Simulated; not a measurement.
Start of a relaxation of fcc Al (0 0 1) on zinc-blende InP (0 0 1) (film strained to the substrate, faces as cut), prepared with a machine-learned potential:

```xyz
23
Lattice="4.2144 0.0000 -0.0552 0.0000 4.2144 0.0109 0.9956 -1.3216 28.0132" Properties=species:S:1:pos:R:3 pbc="T T T"
In     3.9990     0.1067     5.2775
In     1.8343     2.1795     2.3744
In     4.1707     0.0959    11.1315
In     1.9715     2.1924     8.2384
In     2.1575     2.3880    14.0962
P      3.9638     2.2164     3.7680
P      3.5637     0.2818     0.1848
P      4.1040     2.2097     9.6930
P      1.9157     0.0908     6.7499
P      4.3594     1.0468    16.0564
P      2.0823     0.2525    12.6613
Al     2.2905     3.2269    19.1493
Al     4.3791     1.1499    19.4065
Al     4.3812     3.2087    17.3493
Al     2.2607     1.0977    17.3577
Al     2.3694    -1.0211    23.0988
Al     4.4112     1.1181    23.1119
Al     4.4630    -0.9478    21.1601
Al     2.2931     1.1092    21.2276
Al     2.4326    -1.0294    26.9614
Al     4.5393     1.0777    26.9441
Al     4.5161    -1.0064    24.8715
Al     2.4029     1.0867    25.2066
```

Method: PBE (plane waves to 420 eV, PAW). No spin–orbit coupling; the runs are not spin-polarised. Its k-point mesh 7×7×1, Fermi–Dirac width 0.05 eV.

Held fixed: cell quantities a, b, gamma; free forces relaxed under 0.04 eV/Å.

Q: What does it relax into, and how much energy is released?

A: The energy falls by 1.423 eV, and the end has space group P1.

```xyz
23
Lattice="4.2147 -0.0008 0.0000 0.0006 4.2131 0.1037 1.3661 -0.7047 28.2214" Properties=species:S:1:pos:R:3 pbc="T T T"
In     4.7319     0.1329     5.2888
In     2.6143     2.2988     2.3414
In     4.7310    -0.0158    11.2499
In     2.6212     2.1666     8.3219
In     2.5538     2.0172    14.3013
P      4.7245     2.2755     3.8397
P      2.7481     0.2355     0.6091
P      4.7282     2.1279     9.8148
P      2.6235     0.0967     6.7788
P      4.6809     1.9466    15.9891
P      2.6229    -0.0523    12.7531
Al     2.3091     3.9198    19.4713
Al     4.4680     1.8230    19.5908
Al     4.4367     3.9936    17.5378
Al     2.3818     1.8538    17.6961
Al     2.2867    -0.3849    23.3327
Al     4.4288     1.7252    23.4147
Al     4.3987    -0.3342    21.4146
Al     2.3092     1.7650    21.4842
Al     2.1350    -0.4911    27.3113
Al     4.3940     1.6309    27.1894
Al     4.3586    -0.4274    25.2227
Al     2.3033     1.6625    25.4479
```
